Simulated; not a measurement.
```yaml
crystal:
  lattice:
    - [-5.74329, 5.74221, 5.74329]
    - [5.74265, -5.74221, 5.74265]
    - [5.74329, 5.74221, -5.74329]
  atoms:
    - { symbol: Al, position: [0.99977, 0.25000, 0.74983] }
    - { symbol: Ga, position: [0.00013, 0.49995, 0.49977] }
    - { symbol: Ga, position: [0.00027, 0.75007, 0.25022] }
    - { symbol: Ga, position: [0.24982, 0.00005, 0.75018] }
    - { symbol: Ga, position: [0.99980, 0.99963, 0.99980] }
    - { symbol: Ga, position: [0.24982, 0.25000, 0.49988] }
    - { symbol: Ga, position: [0.25016, 0.50037, 0.25016] }
    - { symbol: Ga, position: [0.50020, 0.74993, 0.75015] }
    - { symbol: Ga, position: [0.25022, 0.75007, 0.00027] }
    - { symbol: Ga, position: [0.49995, 0.00004, 0.49995] }
    - { symbol: Ga, position: [0.49988, 0.25000, 0.24982] }
    - { symbol: Ga, position: [0.74991, 0.49996, 0.74991] }
    - { symbol: Ga, position: [0.49977, 0.49995, 0.00013] }
    - { symbol: Ga, position: [0.75015, 0.74993, 0.50020] }
    - { symbol: Ga, position: [0.75018, 0.00005, 0.24982] }
    - { symbol: Al, position: [0.74983, 0.25000, 0.99977] }
    - { symbol: As, position: [0.24922, 0.49931, 0.99932] }
    - { symbol: As, position: [0.25007, 0.75000, 0.75007] }
    - { symbol: As, position: [0.25005, 0.00014, 0.50018] }
    - { symbol: As, position: [0.50061, 0.25000, 0.99997] }
    - { symbol: As, position: [0.24994, 0.25000, 0.24994] }
    - { symbol: As, position: [0.49991, 0.49986, 0.75004] }
    - { symbol: As, position: [0.50014, 0.75003, 0.50014] }
    - { symbol: As, position: [0.75001, 0.00069, 0.99991] }
    - { symbol: As, position: [0.50018, 0.00014, 0.25005] }
    - { symbol: As, position: [0.75062, 0.25000, 0.75062] }
    - { symbol: As, position: [0.75004, 0.49986, 0.49991] }
    - { symbol: As, position: [0.00011, 0.74997, 0.00011] }
    - { symbol: As, position: [0.75007, 0.75000, 0.25007] }
    - { symbol: As, position: [0.99991, 0.00069, 0.75001] }
    - { symbol: As, position: [0.99997, 0.25000, 0.50061] }
    - { symbol: As, position: [0.99932, 0.49931, 0.24922] }
```

The mixing enthalpy is taken against the end members in the zinc blende type, relaxed in the same cell and mesh.

Method: PBE (plane waves to 420 eV, PAW). No spin–orbit coupling; PBE gaps are too small against experiment. Its k-point mesh 3×3×3, Fermi–Dirac width 0.01 eV.

Problem. Give the composition and order of this alloy cell, and its volume, bond lengths, mixing enthalpy and gap.

Solution. A 32-atom cell of (Al,Ga)As started in the zinc blende structure, site fractions Al 0.125, Ga 0.875, short-range order -0.05 among the nearest mixed sites (0 is random, a negative value favours unlike neighbours), space group Fmm2 at the end, an ordered arrangement that its symmetry holds.
```
Property                                                                                               Result
----------------------------------------------------------  -------------------------------------------------
volume per atom                                                                                      23.67 Å³
As–Ga bonds (within 1.22 times the sum of covalent radii)        2.488 Å on average, from 2.485 to 2.491 (56)
Al–As bonds (within 1.22 times the sum of covalent radii)         2.481 Å on average, from 2.480 to 2.481 (8)
mixing enthalpy per site of the mixed sublattice                                                        3 meV
departure of the mean lattice parameter from Vegard's line  under 0.15 %, inside the noise of the relaxations
PBE gap over the mesh and listed points off it                                                        0.36 eV
```
